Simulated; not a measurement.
## Worked energetics: alpha-Al2O3(0001), fully hydroxylated

System: alpha-Al2O3(0001), fully hydroxylated, 3 oxygen layers in a 8.3 x 8.3 Å surface cell, sampled on 1x1x1. Method: PBE-D3(BJ) (plane waves to 420 eV, PAW). The slab states were run without spin polarisation. No spin-orbit coupling. Static barriers from climbing-image NEB or a saddle search; ends from one prepared geometry each; cell and mesh not converged. The program's default check of the saddle order raised no doubt, which doesn't prove first order.

Consider this step: the surface fragment of TMI exchanges a second ligand with a neighbouring O-H group, starting from the surface left by an earlier step (TMI exchanges a ligand with a surface O-H group and alkane forms), after CH4 has left.

Total energies of the cell in eV (only differences have meaning):

```tsv
state	energy (eV)
start	-28287.559
top of the barrier	-28286.011
end	-28287.271
```

**Question.** Work out the barrier, the reaction energy, the back barrier, the rate at 773 K and the temperature at which it reaches one per second, for an assumed prefactor of 1e13 per second.

**Answer.** Barrier = -28286.011 - (-28287.559) = 1.55 eV. Reaction energy = -28287.271 - (-28287.559) = +0.29 eV. Back barrier = barrier - reaction energy = 1.26 eV.
With an assumed prefactor of 1e13 per second, the rate at 773 K (kT = 0.0666 eV) is 1e13 x exp(-1.55 / 0.0666) = about 10^2.9 per second, and it reaches one per second at T = 1.55 / (8.617e-5 x ln 1e13) = about 600 K. A hydrogen atom moves in this step, so zero-point energy and tunnelling, left out here, usually make it faster, above all at low temperature.

Here TMI is trimethylindium. On a denser k mesh the barrier rises by 0.07 eV.
